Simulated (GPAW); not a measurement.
**Short convergence ladders for a (110) slab of InN (cut from a parent of space group no. 216; 8 atoms in the cell)**

```yaml
crystal:
  lattice:
    - [4.95510, 0.00000, 0.00000]
    - [0.00000, 3.50379, 0.00000]
    - [0.00000, 0.00000, 19.25568]
  atoms:
    - { symbol: In, position: [0.00000, 0.75000, 0.45451] }
    - { symbol: In, position: [0.50000, 0.25000, 0.36353] }
    - { symbol: In, position: [0.00000, 0.75000, 0.63647] }
    - { symbol: In, position: [0.50000, 0.25000, 0.54549] }
    - { symbol: N, position: [0.25000, 0.75000, 0.36353] }
    - { symbol: N, position: [0.75000, 0.25000, 0.45451] }
    - { symbol: N, position: [0.25000, 0.75000, 0.54549] }
    - { symbol: N, position: [0.75000, 0.25000, 0.63647] }
```

Base method: LDA (Perdew-Wang 92), GPAW PAW datasets LDA (gpaw-data 1.0.1) (plane waves; GPAW).

Base settings: mode = pw; ecut = 900 eV; xc = LDA; kpts = 2 3 1; mesh shift (steps) = 0 0 0; occupations.name = fermi-dirac; occupations.width = 0.02 eV; nbands = -14; convergence.density = 1e-05 e/electron; convergence.energy = 1e-05 eV/electron.

The count of work is k-points × plane waves × bands × iterations; it is no time. Core times come from one kind of shared machine, to one figure; runs under 30 s give none.

**The vacuum**

In this ladder: nbands = -6; convergence.bands = -4.

The mesh stays at the base's, so the ladder's end is converged at best in this setting alone.

Only quantities that move along the ladder and can be compared are tabulated; the gap is left out on so coarse a mesh.

```csv
vacuum between outermost atoms (Å),free energy less the last step's (meV/atom),largest difference of a force vector from the last step's (eV/Å),count of work / last,core time / last (rough)
3.0,-100.28,1.258,0.29,0.3
5.0,-2.07,0.054,0.31,0.5
7.0,-0.13,0.005,0.35,0.5
10.0,-0.04,0.002,0.43,0.4
14.0,-0.03,0.001,0.55,0.4
30.0,0.00,0.000,1.0,1
```

Smallest vacuum between outermost atoms (Å) that holds the forces within 0.01 eV/Å of the last step, with all finer ones: 7.0, at 0.35 of the last step's count of work; the step before is off by 0.054 eV/Å.

Smallest vacuum between outermost atoms (Å) that holds the free energy within 0.5 meV/atom of the last step, with all finer ones: 7.0, at 0.35 of the last step's count of work; the step before is off by 2.1 meV/atom.

**The k-point mesh**

The 2 3 1 row is the base run, with nbands = -14; the other rows have nbands = -6 and convergence.bands = -4, so its work and time don't compare strictly with theirs.

Only quantities that move along the ladder and can be compared are tabulated.

| kpts | free energy less the last step's (meV/atom) | largest difference of a force vector from the last step's (eV/Å) | count of work / last | core time / last (rough) |
|---|---|---|---|---|
| 2 2 1 | 109.50 | 0.240 | 0.47 | 0.6 |
| 2 3 1 | 19.23 | 0.055 | 0.49 | 0.5 |
| 3 4 1 | 4.76 | 0.018 | 0.58 | 0.8 |
| 4 5 1 | 1.31 | 0.011 | 0.81 | 0.6 |
| 5 7 1 | 0.00 | 0.000 | 1.0 | 1 |

Coarsest kpts that holds the free energy within 2 meV/atom: not settled: the last two steps still differ by 1.3 meV/atom, over half the tolerance, so the ladder does not show it.

Coarsest kpts that holds the forces within 0.02 eV/Å: not settled: the last two steps still differ by 0.011 eV/Å, over half the tolerance, so the ladder does not show it.

**The plane-wave cutoff**

The 900 eV row is the base run, with nbands = -14; the other rows have nbands = -6 and convergence.bands = -4, so its work and time don't compare strictly with theirs.

The mesh stays at the base's, so the ladder's end is converged at best in this setting alone.

Only quantities that move along the ladder and can be compared are tabulated; the gap is left out on so coarse a mesh.

| ecut | free energy less the last step's (meV/atom) | largest difference of a force vector from the last step's (eV/Å) | count of work / last | core time / last (rough) |
|---|---|---|---|---|
| 450 eV | 594.24 | 0.092 | 0.19 | 0.2 |
| 540 eV | 192.72 | 0.040 | 0.27 | 0.3 |
| 630 eV | 61.70 | 0.007 | 0.33 | 0.4 |
| 765 eV | 10.20 | 0.007 | 0.44 | 0.7 |
| 900 eV | 2.12 | 0.003 | 0.74 | 1.0 |
| 1080 eV | 0.82 | 0.001 | 0.69 | 1 |
| 1350 eV | 0.00 | 0.000 | 1.0 | 1 |

Coarsest ecut that holds the forces within 0.02 eV/Å of the last step, with all finer ones: 630 eV, at 0.33 of the last step's count of work and about 0.4 of the last step's time; the step before is off by 0.040 eV/Å.

Coarsest ecut that holds the free energy within 5 meV/atom of the last step, with all finer ones: 900 eV; the step before is off by 10 meV/atom.

On the base run: the starting cell has typed, rounded lattice constants, without a prior relaxation at this level. The slab is cut from that crystal, and its faces are unrelaxed. Its lattice was rescaled by up to half a per cent. Spin polarisation is off, though cut faces can carry moments. In the base run, forces exceed 1 eV/Å.
